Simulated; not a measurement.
Response to strain in Zr

The parent structure is Zr in the hcp (Mg type) structure (space group P6_3/mmc, No. 194; a = 3.144 Å, c = 5.093 Å; relaxed with 0.1 eV smearing). Axes: x lies along a and z along c of the hexagonal cell.

Strains are applied to the cell and any free atomic positions relax; under biaxial strain the out-of-plane vector relaxes too.

Calculations: LDA (plane waves to 420 eV, PAW, no spin-orbit coupling).

Candidates:
(a) biaxial strain −3.00 %, plane normal [001], relaxed out of plane
(b) biaxial strain −0.50 %, plane normal [001], relaxed out of plane
(c) biaxial strain −2.50 %, plane normal [001], relaxed out of plane
(d) biaxial strain +3.00 %, plane normal [001], relaxed out of plane

Notes on the quantities. in-plane stress: mean in-plane stress (compression positive).

Task: Order them by in-plane stress, lowest first.

Result: (d) biaxial strain +3.00 %, plane normal [001], relaxed out of plane (-4.3 GPa), (b) biaxial strain −0.50 %, plane normal [001], relaxed out of plane (+0.7 GPa), (c) biaxial strain −2.50 %, plane normal [001], relaxed out of plane (+3.3 GPa), (a) biaxial strain −3.00 %, plane normal [001], relaxed out of plane (+3.8 GPa)

Whether these cells are dynamically stable was not tested. The final runs are not spin-polarised.

The program is a quantum-chemistry and plane-wave code.
